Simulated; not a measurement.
A structure of (Zr,La,Nb)OO alloy cell LaNbZr6O16 (polar orthorhombic (Pca2_1) start) off equilibrium:

```xyz
24
Lattice="-0.0123 5.2358 5.2691 -0.0353 -5.1265 5.1605 5.3844 -5.1692 -0.0790" Properties=species:S:1:pos:R:3 pbc="T T T"
Nb     0.1277    -3.6569     6.5054
Zr     0.1474     1.4258     6.4635
Zr     5.2033    -6.5486     3.7542
Zr     5.1956    -1.3102     3.8882
Zr     2.5035     1.4416     3.8778
Zr     2.5102    -3.7682     3.7971
Zr     2.7833    -1.2808     6.4111
La     2.7334    -6.3958     6.3578
O      1.8120    -4.4902     7.2486
O      2.0185     0.4826     7.1580
O      3.4613    -5.4921     4.2679
O      3.3529    -0.3469     4.5202
O      0.7130     0.2805     4.6774
O      0.8187    -4.8885     4.7206
O      4.7862    -5.4384     1.7515
O      4.6717    -5.2998     7.3125
O      3.8089    -2.5622     7.7469
O      4.0926    -2.8932     2.5423
O      1.3440     2.7002     5.0736
O      1.4036    -2.4234     5.1612
O      4.2279    -8.0254     5.0327
O      4.0652    -2.7396     5.1479
O      1.1185    -2.1849     7.6616
O      1.1327    -2.4909     2.5754
```

These are PBE (plane waves to 420 eV, PAW) values and carry that method's errors. No spin–orbit coupling; the runs are not spin-polarised. Its k-point mesh 4×4×4, Fermi–Dirac width 0.01 eV.

Q: What forces act on the atoms (eV/Å, in the order given), and what is the pressure?

A: 
```tsv
atom	Fx	Fy	Fz
Nb1	-0.083	-0.189	0.199
Zr2	-0.054	-0.277	-0.055
Zr3	0.102	0.078	0.021
Zr4	0.063	0.026	-0.132
Zr5	-0.097	-0.209	-0.195
Zr6	-0.086	-0.221	-0.090
Zr7	-0.188	0.003	0.014
La8	-0.013	-0.002	-0.081
O9	-0.149	0.187	0.113
O10	0.045	-0.141	0.050
O11	0.120	0.178	-0.045
O12	0.075	0.139	-0.011
O13	-0.022	-0.136	0.059
O14	-0.031	0.037	-0.058
O15	-0.006	0.342	0.002
O16	0.138	0.185	-0.009
O17	-0.102	0.151	-0.017
O18	0.115	-0.103	0.007
O19	0.006	-0.032	-0.123
O20	0.087	0.011	0.087
O21	0.170	0.032	0.137
O22	0.158	0.048	-0.037
O23	-0.076	-0.074	0.016
O24	-0.170	-0.035	0.148
```

Pressure: -3.71 GPa.
